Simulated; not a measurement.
Computed paths: Zr vacancy in ZrB2 (P6/mmm), neutral cell

Consider Zr vacancy in ZrB2 (P6/mmm), neutral cell. All values below come from PBE, PAW (plane waves to 420 eV).

81-site cell at the relaxed PBE lattice, a 2×2×2 k-point mesh shifted by half a step along c, smearing 0.10 eV, spin-restricted, no finite-size correction. Energies are static. Forms of the defect that were not tried may lie lower.

Barriers: single points on a 3×3×3 k-point mesh shifted by half a step along c at the bands' geometries (they differ from the bands' own by up to 0.14 eV, and are uncertain by about as much).

```json
[
 {"Route": "a nearby Zr atom hops onto the vacant site", "Start site over the lowest site run (eV)": "0.00", "Hop (Å)": "3.09", "Forward barrier (eV)": "5.98", "Backward barrier (eV)": "5.98", "Neighbours at the start": "4 B at 2.53, 4 B at 2.55, 4 B at 2.57; 2 Zr at 3.13, 2 Zr at 3.19, Zr at 3.25 Å", "Neighbours at the saddle": "4 B at 2.26; 2 Zr at 2.82 Å", "Saddle order": "not checked, on a symmetry element", "Forward, on the band's own sampling (eV)": "5.84"},
 {"Route": "a nearby Zr atom hops onto the vacant site", "Start site over the lowest site run (eV)": "0.00", "Hop (Å)": "3.57", "Forward barrier (eV)": "8.17", "Backward barrier (eV)": "8.17", "Neighbours at the start": "12 B at 2.54; 6 Zr at 3.17 Å", "Neighbours at the saddle": "6 B at 2.15 Å", "Saddle order": "not checked, on a symmetry element", "Forward, on the band's own sampling (eV)": "8.07"}
]
```

Paths come from CI-NEB runs. Of the routes that converged and passed our checks, the lowest saddle point lies 5.98 eV above the lowest of the sites run (a nearby Zr atom hops onto the vacant site); other sites, such as split forms, and other routes may lie lower. A band can be held on a symmetry element, so unchecked saddle points there may be too high.
